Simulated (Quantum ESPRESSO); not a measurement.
Several settings converged on CaPt2 (R3m, 6 atoms in the cell)

```
CELL_PARAMETERS angstrom
      0.00000     3.81133     3.81133
      3.81133     0.00000     3.81133
      3.81133     3.81133     0.00000
ATOMIC_POSITIONS crystal
  Ca 0.00379 0.00379 0.00379
  Ca 0.25000 0.25000 0.25000
  Pt 0.12500 0.62500 0.62500
  Pt 0.62500 0.62500 0.12500
  Pt 0.62500 0.12500 0.62500
  Pt 0.62500 0.62500 0.62500
```

Base method: PBEsol, SSSP 1.1.2 efficiency (PBE) pseudopotentials (plane waves; Quantum ESPRESSO).

Base settings: ecutwfc = 40 Ry; ecutrho = 320 Ry; occupations = smearing; smearing = gauss; degauss = 0.0073499 Ry; input_dft = pbesol; potentials = {Ca: Ca_pbe_v1.uspp.F.UPF, Pt: pt_pbe_v1.4.uspp.F.UPF}; K_POINTS = automatic 3 3 3 0 0 0; conv_thr = 1e-10 Ry; mixing_beta = 0.7.

The count of work is k-points × plane waves × bands × iterations; it is no time. Core times come from one kind of shared machine, to one figure; runs under 30 s give none.

**The cutoff for other potential files**

Level: DFT, PBEsol, plane waves, PSlibrary ultrasoft (PBE) pseudopotentials.

In this ladder: pseudopotentials = {Ca: Ca.pbe-spn-rrkjus_psl.1.0.0.UPF, Pt: Pt.pbe-n-rrkjus_psl.1.0.0.UPF}. Moved along: ecutrho.

The mesh stays at the base's, so the ladder's end is converged at best in this setting alone.

Only quantities that move along the ladder and can be compared are tabulated.

```csv
ecutwfc,free energy less the last step's (meV/atom),pressure (GPa),largest difference of a force vector from the last step's (eV/Å),count of work / last,core time / last (rough)
22 Ry,478.20,-15.96,0.025,0.080,–
28 Ry,93.98,-3.69,0.004,0.14,0.1
35 Ry,20.78,-0.63,0.001,0.30,0.2
50 Ry,5.93,-0.36,0.000,0.42,0.4
75 Ry,0.00,-0.16,0.000,1.0,1
```

Coarsest ecutwfc that holds the pressure within 1 GPa of the last step, with all finer ones: 35 Ry, at 0.30 of the last step's count of work and about 0.2 of the last step's time; the step before is off by 3.5 GPa.

Coarsest ecutwfc that holds the forces within 0.01 eV/Å of the last step, with all finer ones: 28 Ry, at 0.14 of the last step's count of work and about 0.1 of the last step's time; the step before is off by 0.025 eV/Å.

Coarsest ecutwfc that holds the free energy within 5 meV/atom: not settled: the last two steps still differ by 5.9 meV/atom, over half the tolerance, so the ladder does not show it.

At the lowest cutoff the pressure lies 15.8 GPa under the last step's, the usual sign of Pulay stress in an incomplete plane-wave basis.

**The relaxed cell against the cutoff**

On CaPt2 (Fd-3m, 6 atoms in the cell): atoms on their sites.

In this ladder: calculation = vc-relax; tprnfor = default; tstress = default. Moved along: ecutrho.

The mesh stays at the base's, so the ladder's end is converged at best in this setting alone.

Only quantities that move along the ladder and can be compared are tabulated.

| ecutwfc | relaxed volume (Å³/atom) | relaxation steps | core time / last (rough) |
|---|---|---|---|
| 20 Ry | 14.352 | 3 | 0.2 |
| 28 Ry | 17.721 | 3 | 0.3 |
| 40 Ry | 18.239 | 2 | 0.7 |
| 60 Ry | 18.281 | 2 | 1 |

Coarsest ecutwfc that holds the relaxed volume within 0.091 Å³/atom of the last step, with all finer ones: 40 Ry; the step before is off by 0.56 Å³/atom.

At the lowest cutoff the cell relaxes to a volume 21 % smaller than at the highest.

On the base run: the starting cell comes from a database of computed structures (which also holds hypothetical and non-ambient phases and stackings), without a prior relaxation at this level. Its lattice was rescaled by up to half a per cent. One atom was moved a little off its site on purpose. Spin polarisation is off. Without a gap this mesh is coarse (it stands for a supercell whose shortest vector is 16 Å).
